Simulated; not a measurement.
A short convergence ladder for Ni (Fm-3m, 1 atom in the cell)

```
CELL_PARAMETERS angstrom
      0.00000     1.75472     1.75472
      1.75472     0.00000     1.75472
      1.75472     1.75472     0.00000
ATOMIC_POSITIONS crystal
  Ni 0.00000 0.00000 0.00000
```
Moments meant for the start (each program seeds them in its own way; μB, in the order of the atoms Ni): 1.0.

Base method: PBE (plane waves, PAW).

Base settings: basis.ecutwfc = 420 eV; kpoints.mp_grid.grid = 16 16 16; hamiltonian.xc = pbe; hamiltonian.pseudopotentials = {kind: paw} (the program's default PAW files); magnetization.spin_polarized = true; scf.occupations.method = gaussian; scf.occupations.width = 0.1 eV.

The count of work is k-points × plane waves × bands × iterations; it is no time. Core times come from one kind of shared machine, to one figure; runs under 30 s give none.

**The size of a vacancy's supercell**

On Ni (Fm-3m, 2 atoms in the cell), and larger cells.

Steps: 2 x 1 x 1 supercell, one Ni atom taken out, nothing relaxed; 2 x 2 x 1 supercell, one Ni atom taken out, nothing relaxed; and so on, with the mesh thinned in proportion.

Only quantities that move along the ladder and can be compared are tabulated.

```tsv
atoms	unrelaxed vacancy energy (eV)	count of work / last	core time / last (rough)
2	1.229	0.073	–
4	1.449	0.25	0.2
8	1.397	0.15	0.1
27	1.566	1.0	1
```

Smallest size that holds the unrelaxed vacancy energy within 0.1 eV: not settled: the last two steps still differ by 0.17 eV, over half the tolerance, so the ladder does not show it.

On the base run: the starting cell has typed, rounded lattice constants, without a prior relaxation at this level. Its lattice was rescaled by up to half a per cent. With one magnetic atom in the cell only a parallel order is possible.

Left out of this page: 1 run of the series outside the window shown, repeating another row's setting, or not comparable.

Keys are those of the program.
